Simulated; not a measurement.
Starting geometry of a relaxation of a model of amorphous Ti₃₀O₅₇, as a machine-learned potential (CHGNet) left it. It is a model cell: composition and starting density were chosen by hand, and all elements were melted together. Formal charges leave 6 electrons over.

```xyz
87
Lattice="10.4834 0.0000 0.0000 0.0000 10.4834 0.0000 0.0000 0.0000 10.4834" Properties=species:S:1:pos:R:3 pbc="T T T"
Ti     0.6064     5.3319     0.7494
Ti     5.4300     4.8636     6.5514
Ti     7.5891     9.4425     7.6219
Ti     0.1915     6.1211     4.9090
Ti     6.0500     6.4849     2.8947
Ti     8.2604     8.8196     4.5212
Ti     2.5892    10.2797     4.9883
Ti     3.3356    10.0899     1.9820
Ti     0.4257     3.0704     4.6904
Ti     0.2414     5.1879     7.7751
Ti     0.1887     8.6795     2.5756
Ti     3.6791     6.9288     4.7831
Ti    10.0533     0.0165     9.5554
Ti     1.5098     2.4506     9.2372
Ti     7.7705     4.8031     8.8674
Ti     0.3407     8.3742     7.3750
Ti     3.6869     6.7792     1.1651
Ti     6.0851     0.4740     2.6464
Ti     4.4783     0.5155     8.0080
Ti     8.6778     4.0146     2.6985
Ti     9.0721     7.6565    10.4692
Ti     5.4577     3.7115     3.8252
Ti     5.4771     9.8721     5.4537
Ti     9.3137     0.7768     1.7356
Ti     6.6622     9.9623    10.3103
Ti     2.6116     8.3501     9.2781
Ti     3.0806     5.5621     8.1846
Ti     2.6397     3.1578     1.8423
Ti     4.9949     2.9288     9.5945
Ti     0.0390     0.7310     6.3221
O      4.1737     3.3744     0.5820
O     10.0849     6.6703     6.6368
O      4.3292    10.4658     3.5987
O      3.9498     8.6161     5.4015
O      8.2230     0.2146     9.0946
O      9.2836     9.7055     6.3657
O      3.8275     9.3963     8.4885
O      3.8673     6.0281     6.5618
O      3.7767     3.7351     3.2545
O     10.3022     1.4730     0.1729
O      6.4201     8.8056     8.8614
O      4.2198     7.3389     2.9939
O      9.4852     4.5057     1.2029
O      6.9139    10.2764     4.1670
O      9.2928     8.4309     8.6905
O      5.4580     6.2956     1.1530
O      6.9525     5.4239     7.3253
O      0.3422     5.9911     9.5764
O      1.8431     7.1814     7.8301
O      7.5483     0.6254     1.3055
O      5.5588     1.0797     9.4843
O      1.1604     3.2795     3.0146
O      1.4608     1.3828     5.1030
O      2.8916     8.5602     0.7261
O      3.1988     1.8286     8.7967
O      0.3544     1.3227     8.0931
O      7.6888     8.5847     0.6175
O      5.1978    10.0264     1.2076
O      9.3588     4.1138     8.1889
O      1.4495     3.5401     0.2910
O      2.7477     1.2560     1.6241
O      9.4238     9.9672     3.2115
O      1.8344     9.4467     3.1742
O      9.5707     2.0601     5.5432
O      1.8098     4.1449     8.2751
O      6.2207     0.2390     7.0120
O      1.0793     9.3909     8.9439
O      9.9267     7.7266     4.1371
O      0.8126     4.4459     5.9177
O     10.1294     9.5453     0.8133
O      5.3293     5.7170     4.6123
O      6.9879     8.5315     5.9936
O      9.0838     2.2519     2.8293
O      3.9316     0.5537     6.1505
O     10.3658     7.1049     1.4465
O      6.9219     4.7090     2.8901
O      9.6285     4.7694     4.0636
O      6.7243     3.5928     9.6967
O      8.1115     6.1927     9.9497
O      2.3562     5.5701     1.5403
O      1.3146     9.5242     6.1552
O      7.3079     7.6709     3.3912
O      1.9077     6.5682     4.5023
O      5.6174     3.3094     5.6230
O      3.5248     6.5940     9.6642
O      4.5455     4.2614     8.1862
O      6.0393     2.2189     2.9167
```

The numbers are results of PBE, scalar-relativistic without spin-orbit coupling (plane waves to 420 eV, PAW), not measurements. Sampling: the zone centre alone; Fermi-Dirac width 0.02 eV; no spin polarisation. One k-point is coarse where levels lie close to the Fermi energy, as here: forces can move by some tenths of an eV/Å on a denser mesh. The cell may change its volume and shape.

Neighbours within Ti-Ti 3.12 Å, Ti-O 2.60 Å, O-O 1.58 Å count as bonded. Two cations that share two anions don't count as bonded, nor two that share one unless they lie closer than Ti-Ti 3.04 Å.

Q: What does the relaxation do?

A: The energy falls by 13 meV/atom in 29 steps, and the largest force component goes from 0.98 to 0.028 eV/Å. Self-consistency was reached. The volume changes by -0.5 %, to 1146.7 Å³ (the energy change holds a step of up to some meV/atom where a fresh plane-wave basis is taken at the new cell). Stress components of up to 0.1 GPa stay. Mean coordination at one set of cut-offs (metal atoms count anions alone where O, N, F or Cl are present): Ti 5.27 to 5.17, O 2.77 to 2.72. A later run seeded with moments kept them and lay lower, so this end isn't the lowest state found.

Q: Which 6 atoms move most, and how (Å, apart from the cell's own change and a common shift)?

A: 
```json
[
 {"atom": "O48", "dx": "0.52", "dy": "-0.17", "dz": "-0.17"},
 {"atom": "O55", "dx": "-0.36", "dy": "-0.32", "dz": "0.18"},
 {"atom": "O36", "dx": "-0.30", "dy": "0.05", "dz": "-0.22"},
 {"atom": "O78", "dx": "0.20", "dy": "0.14", "dz": "0.28"},
 {"atom": "O65", "dx": "-0.03", "dy": "-0.33", "dz": "-0.14"},
 {"atom": "Ti3", "dx": "-0.20", "dy": "0.22", "dz": "-0.18"}
]
```
